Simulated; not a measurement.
The reference is KCl in the rock salt structure (space group Fm-3m, No. 225; a = 6.3814 Å). Axes: x, y, z lie along the cube axes.

Level of theory: PBE, no spin-orbit coupling.

Base values:

- Band gap = 5.05 eV

It is then changed as follows: biaxial strain +0.50 %, plane normal [001], relaxed out of plane (Cartesian); in-plane vectors clamped, the third vector and the atoms free.

Predict the new out-of-plane strain and band gap.

The out-of-plane strain comes out as -0.17 %; the band gap decreases by 0.03 eV, from 5.05 eV to 5.02 eV.

No phonon test of stability was made.
